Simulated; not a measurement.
AlN under load (space group P6_3mc), r2SCAN with spin-orbit coupling, rigid bands. Condition of this run: hydrostatic pressure of 18 GPa (compression positive) (the target of the relaxation). Band gap 5.50 eV, N_c = 5.24e18 cm⁻³ and N_v = 5.50e19 cm⁻³ at 300 K, conductivity masses along z (a = (3.04, 0.00, 0.00) Å; b = (-1.52, 2.63, 0.00) Å; c = (0.00, 0.00, 4.83) Å) of 0.340 mₑ (electrons) and 0.383 mₑ (holes). Take k_BT = 0.02585 eV.

Task: A film of it is 5 nm thick, with its normal along the direction named. Estimate the confinement energies in an infinite well.

Result: ħ²π²/(2m t²) = 0.376 eV·nm²/(m/mₑ × t²) gives 44.2 meV for electrons and 39.3 meV for holes, so the gap would widen to about 5.58 eV. Finite barriers and nonparabolic bands lower this, and with several valleys or bands the heaviest mass along the normal sets the lowest level, not this average.

Task: Find the intrinsic carrier density and the intrinsic Fermi level.

Result: n_i = √(N_c N_v) exp(−E_g/2k_BT) = 1.70e19 × exp(−106.37) = 1.1e-27 cm⁻³. The level lies (k_BT/2) ln(N_v/N_c) = 30 meV from mid-gap (positive towards the conduction band). Each 0.1 eV added to the gap lowers n_i by a factor of 6.9.

Task: What thermal injection velocity √(2k_BT/πm) limits a ballistic channel along the direction named?

Result: 9.23e6 cm/s for electrons and 8.69e6 cm/s for holes, a ratio of √(m_h/m_e) = 1.06, for dilute carriers.

Rigid bands with the computed gap; masses take one relaxation time for all states. Geometry: cell and atoms relaxed with PBEsol.
